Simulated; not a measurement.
Terminations of the (111) surface of fcc Rh, measured from the surface 'clean 1x1'. Atoms come from or go to: Ag: fcc Ag, Au: fcc Au, Cu: fcc Cu, Ge: germanium, In: tetragonal indium, Mn: fcc-type Mn, layered antiferromagnet, Mo: bcc Mo, Rh: fcc Rh, Se: trigonal Se, Sn: beta tin, Ti: hcp Ti. ΔE is the energy of forming the row's surface from that one (negative: more stable at these reservoirs); the vacuum level's shift is aligned on the shared bottom. No zero-point or thermal terms. These are constructed structures in small cells; real faces may alloy, dewet or reconstruct in larger ones, and not all known structures of the face are among them. Slabs of about 11 Å, Fermi-Dirac smearing of 0.1 eV. Bottom of the slabs: a bare face, its two planes held. Relaxed from the named starts with such symmetry as they have, on meshes of like density; energies extrapolated to zero smearing; spin only where a row says so; no spin-orbit coupling, no U. Brackets mark spin-polarised runs, whose order is one that fits the cell. A dash marks a value that is undefined for that row (no clear gap, or no work function of a gapped slab) or was not read reliably on its mesh.

Method: PBE (plane waves to 420 eV, PAW).

```json
[
 {"surface": "a pseudomorphic layer of Au in the other hollow", "atoms added per 1x1": "+1 Au", "ΔE per 1x1 (eV)": "-0.26", "shift of the vacuum level (eV)": "0.03", "work function (eV)": "5.17"},
 {"surface": "a pseudomorphic layer of Ag in the host's stacking", "atoms added per 1x1": "+1 Ag", "ΔE per 1x1 (eV)": "-0.18", "shift of the vacuum level (eV)": "-0.45", "work function (eV)": "4.69"},
 {"surface": "a layer of In in place of the second plane", "atoms added per 1x1": "+1 In, -1 Rh", "ΔE per 1x1 (eV)": "0.65", "shift of the vacuum level (eV)": "-0.07", "work function (eV)": "5.06"},
 {"surface": "p(2x2), one Rh adatom", "atoms added per 1x1": "+0.25 Rh", "ΔE per 1x1 (eV)": "0.39", "shift of the vacuum level (eV)": "-1.18", "work function (eV)": "3.97"},
 {"surface": "(√3x√3)R30° surface alloy, Ge on one Rh site of the top plane", "atoms added per 1x1": "+0.333 Ge, -0.333 Rh", "ΔE per 1x1 (eV)": "?", "shift of the vacuum level (eV)": "-0.30", "work function (eV)": "4.85"},
 {"surface": "a layer of Sn in place of the third plane", "atoms added per 1x1": "-1 Rh, +1 Sn", "ΔE per 1x1 (eV)": "1.49", "shift of the vacuum level (eV)": "0.25", "work function (eV)": "5.37"},
 {"surface": "(√3x√3)R30° surface alloy, Mn on one Rh site of the top plane [spin, 2.7 μB a cell]", "atoms added per 1x1": "+0.333 Mn, -0.333 Rh", "ΔE per 1x1 (eV)": "-0.17", "shift of the vacuum level (eV)": "-0.27", "work function (eV)": "4.87"},
 {"surface": "a layer of Mo in place of the third plane", "atoms added per 1x1": "+1 Mo, -1 Rh", "ΔE per 1x1 (eV)": "?", "shift of the vacuum level (eV)": "0.15", "work function (eV)": "5.31"},
 {"surface": "one row in 2 of the top plane missing", "atoms added per 1x1": "-0.5 Rh", "ΔE per 1x1 (eV)": "0.46", "shift of the vacuum level (eV)": "-0.91", "work function (eV)": "4.24"},
 {"surface": "(√3x√3)R30° surface alloy, Ti on one Rh site of the top plane", "atoms added per 1x1": "-0.333 Rh, +0.333 Ti", "ΔE per 1x1 (eV)": "?", "shift of the vacuum level (eV)": "-0.36", "work function (eV)": "4.78"},
 {"surface": "p(2x2) layer of Se, one a cell, on the site that continues the host's stacking", "atoms added per 1x1": "+0.25 Se", "ΔE per 1x1 (eV)": "-0.57", "shift of the vacuum level (eV)": "-0.31", "work function (eV)": "4.83"},
 {"surface": "a layer of Cu in place of the second plane", "atoms added per 1x1": "+1 Cu, -1 Rh", "ΔE per 1x1 (eV)": "0.14", "shift of the vacuum level (eV)": "0.23", "work function (eV)": "5.37"}
]
```

Question: Some entries are withheld; supply them.

Answer: 
- (√3x√3)R30° surface alloy, Ge on one Rh site of the top plane, ΔE per 1x1 (eV): -0.54
- a layer of Mo in place of the third plane, ΔE per 1x1 (eV): -0.11
- (√3x√3)R30° surface alloy, Ti on one Rh site of the top plane, ΔE per 1x1 (eV): -0.66
